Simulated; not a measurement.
The parent structure is CaFe2As2 (space group I4/mmm, No. 139; a = 3.930 Å, c = 10.191 Å; non-magnetic; a cell from a computed database, its experimental status unchecked).

Level of theory: PBEsol, scalar-relativistic without spin-orbit coupling.

Before the change:

The largest site moment comes out as 0.00 μB and the c/a ratio comes out as 2.593. The magnetic state is non-magnetic and the density comes out as 6.36 g/cm³. The shortest interatomic distance is 227.9 pm.

Now apply this change: full substitution As → Sb, then cell and atoms are relaxed.

Tabulated Pauling electronegativity and covalent radius: As 2.18, 1.19 Å; Sb 2.05, 1.39 Å.

Q: Predict the new largest site moment, c/a ratio, magnetic state, density and shortest interatomic distance.

A: The largest site moment goes from zero to 1.99 μB; the c/a ratio rises by 0.0744 (2.593 → 2.668); the magnetic state goes from non-magnetic to ferromagnetic; the density increases by 0.18 g/cm³, from 6.36 g/cm³ to 6.54 g/cm³; the shortest interatomic distance rises by 23.0 pm to 250.9 pm.

Other magnetic orders, which the real material may have, were not ruled out. Stability against distortions was not tested. As relaxed here, CaFe2Sb2 is a hypothetical phase, not in the database extracts checked. Seeded moments were not kept for the base. The base started in Fmmm and relaxed to I4/mmm at this level. Spin-polarised in the final run: CaFe2Sb2; the other runs are not.
